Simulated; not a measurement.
Abridged output:

```
Relaxation: its limit of steps is 50 (relax.max_steps)
Pseudopotential: Zr, paw, valence charge 12
Pseudopotential: S, paw, valence charge 6
Crystal: 3 atoms, lattice volume = 69.874 Å³
Basis set: ecut = 500 eV, 1785 PW (Γ), exchange–correlation on 108×108×180 points (64 copies of the dense FFT grid, shifted against one another)
Bands: 16, of which v1, the nominal top of the filled ones, is band 12 counted from 1 (11 counted from 0)
Symmetry: 12 space group operations
k-points: 72 of 600
Functional: x = r2scan, c = r2scan + rvv10(b = 11.95, C = 0.0093); τ floored in thin density (d = 2e-4 eV/Å³)
SCF iter   1: F=—  HF=-6009.428058 eV  |F-HF|=—  |Δ(HF+E_count)|=         —  Δρ=7.37e-3  dr2=8.03e-2  dr2_τ=3.30e-2  ethr=1.77e-3  ⟨swp⟩=5.8  Hψ=6437  notcnv=0
SCF iter   2: F=—  HF=-6009.445142 eV  |F-HF|=—  |Δ(HF+E_count)|=   1.71e-2  Δρ=3.56e-3  dr2=9.92e-3  dr2_τ=1.33e-3  ethr=3.34e-4  ⟨swp⟩=3.0  Hψ=2873  notcnv=0
SCF 1 converged in 8 iterations: F = -6009.444111 eV  dr2 = 1.30e-10
relax step   1: F+E_penalty+E_count = -6009.44411058 eV  Δ(F+E_penalty+E_count) = +0.000e0 eV  max|allowed force component| = 3.060e-1 eV/Å  Δτ_max = 0.0000 Å  (8 SCF iters, accepted)
Crystal: 3 atoms, lattice volume = 69.874 Å³
SCF iter   1: F=—  HF=-6009.413600 eV  |F-HF|=—  |Δ(HF+E_count)|=         —  Δρ=2.41e-3  dr2=6.20e-3  dr2_τ=2.93e-2  ethr=2.32e-5  ⟨swp⟩=1.7  Hψ=5487  notcnv=0
SCF iter   2: F=—  HF=-6009.434219 eV  |F-HF|=—  |Δ(HF+E_count)|=   2.06e-2  Δρ=1.19e-3  dr2=1.09e-3  dr2_τ=8.70e-5  ethr=2.32e-5  ⟨swp⟩=2.0  Hψ=2016  notcnv=0
SCF 2 converged in 8 iterations: F = -6009.434190 eV  dr2 = 7.70e-11
relax step   2: F+E_penalty+E_count = -6009.43418969 eV  Δ(F+E_penalty+E_count) = +9.921e-3 eV  max|allowed force component| = 4.676e-1 eV/Å  Δτ_max = 0.0638 Å  (8 SCF iters, rejected (line search))
Crystal: 3 atoms, lattice volume = 69.874 Å³
SCF iter   1: F=—  HF=-6009.452895 eV  |F-HF|=—  |Δ(HF+E_count)|=         —  Δρ=1.42e-3  dr2=2.10e-3  dr2_τ=9.96e-3  ethr=8.70e-5  ⟨swp⟩=4.0  Hψ=3938  notcnv=0
SCF iter   2: F=—  HF=-6009.451958 eV  |F-HF|=—  |Δ(HF+E_count)|=   9.37e-4  Δρ=6.83e-4  dr2=3.54e-4  dr2_τ=2.92e-5  ethr=8.74e-6  ⟨swp⟩=2.0  Hψ=2592  notcnv=0
SCF 3 converged in 8 iterations: F = -6009.451960 eV  dr2 = 1.10e-11
relax step   3: F+E_penalty+E_count = -6009.45195976 eV  Δ(F+E_penalty+E_count) = -7.849e-3 eV  max|allowed force component| = 1.417e-2 eV/Å  Δτ_max = 0.0268 Å  (8 SCF iters, accepted)
Crystal: 3 atoms, lattice volume = 69.874 Å³
[...]
relax step   4: F+E_penalty+E_count = -6009.45197640 eV  Δ(F+E_penalty+E_count) = -1.664e-5 eV  max|allowed force component| = 2.103e-4 eV/Å  Δτ_max = 0.0012 Å  (5 SCF iters, accepted)
Crystal: 3 atoms, lattice volume = 69.874 Å³
SCF iter   1: F=—  HF=-6009.451976 eV  |F-HF|=—  |Δ(HF+E_count)|=         —  Δρ=4.37e-7  dr2=1.39e-10  dr2_τ=1.52e-11  ethr=1.00e-12  ⟨swp⟩=1.2  Hψ=6884  notcnv=0
SCF iter   2: F=-6009.451976 eV  HF=-6009.451976 eV  |F-HF|=3.64e-11  |Δ(HF+E_count)|=  2.04e-10  Δρ=2.60e-7  dr2=4.57e-11  dr2_τ=1.31e-12  ethr=1.00e-12  ⟨swp⟩=4.0  Hψ=3587  notcnv=0
SCF 5 converged in 2 iterations: F = -6009.451976 eV  dr2 = 4.57e-11
SCF converged after 2 iterations
Free energy (F): -6009.451976 eV
Internal energy: -6009.451976 eV  (E = F + TS)
E sigma→0 (E₀):  -6009.451976 eV
Entropy (-TS):   -0.000000 eV (-0.000 meV/atom)
Fermi energy:    7.130584 eV
--- Forces (eV/Å), atoms counted from 1 ---
  atom   1  Zr     0.00000000     0.00000000     0.00000000
  atom   2  S      0.00000000    -0.00000000     0.00021045
  atom   3  S      0.00000000     0.00000000    -0.00021045
--- Stress (GPa, compression-positive) ---
       -0.129979       0.000000       0.000000
        0.000000      -0.129979       0.000000
        0.000000       0.000000      -0.606174
  P = ⅓ Tr σ = -0.2887 GPa (-2.887 kbar)
--- Relaxed structure (4 steps of the walk, 3 accepted, 0 SCFs on fresh bases) ---
  atoms:
    - { symbol: Zr, position: [1.927483743015824e-35, -1.3502548751244142e-35, 0.0] }
    - { symbol: S, position: [0.33333333333333337, 0.6666666666666667, 0.24186061710116608] }
    - { symbol: S, position: [0.6666666666666666, 0.33333333333333337, 0.7581393828988339] }
```

### Question
What was computed, and what are the main results?

### Answer
ZrS2, 3 atoms in the cell, with r2SCAN+rVV10 (PAW, scalar-relativistic without spin-orbit coupling). The last SCF converged to F = -6009.451976 eV, or -2003.1507 eV per atom, at a pressure of -0.29 GPa. The total energy compares only with runs of the same code, potentials and settings.

The cells carry an imposed strain or load. No phonon test of stability was made. The cell was made from ZrS₂ in the CdI2 type structure (space group P-3m1, No. 164; layered, stacked along the Cartesian z axis) by this change: uniaxial strain ε_zz = +1.98 %.

Keys are those of the program.
